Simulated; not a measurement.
BN under a change: uniaxial stress, 8 GPa compression along x

The reference is BN in the h-BN type structure (space group P6_3/mmc, No. 194; a = 2.506 Å, c = 6.616 Å; layered, stacked along the Cartesian z axis). Axes: x lies along a and z along c of the hexagonal cell.

Perturbation: uniaxial stress, 8 GPa compression along x, with the cell and atoms free to relax against it.

Computed with PBE-D3(BJ)/PAW, scalar-relativistic without spin-orbit coupling, earlier PAW set. Γ-centred 15×15×5 mesh, Fermi–Dirac width 0.05 eV.

The space group goes from P6_3/mmc (No. 194) to Cmcm (No. 63) and the shortest interatomic distance decreases by 0.008 Å (1.447 Å → 1.439 Å). The energy goes up by 2.1 meV/atom and the band gap decreases by 0.03 eV to 4.21 eV. The gap character comes out as indirect, k = (0.400, 0.267, 0) in the run's primitive reciprocal basis → Y and the smallest direct gap goes up by 0.027 eV to 4.66 eV. The strain response (xx, yy, zz) comes out as (−0.94, +0.21, −0.06) % and the secant Young's modulus along x amounts to 850 GPa. The mean lateral Poisson ratio comes out as 0.08.

Beyond what the load breaks, stability against distortions was not tested. Labels are those of the standard path for the cell's own space group.
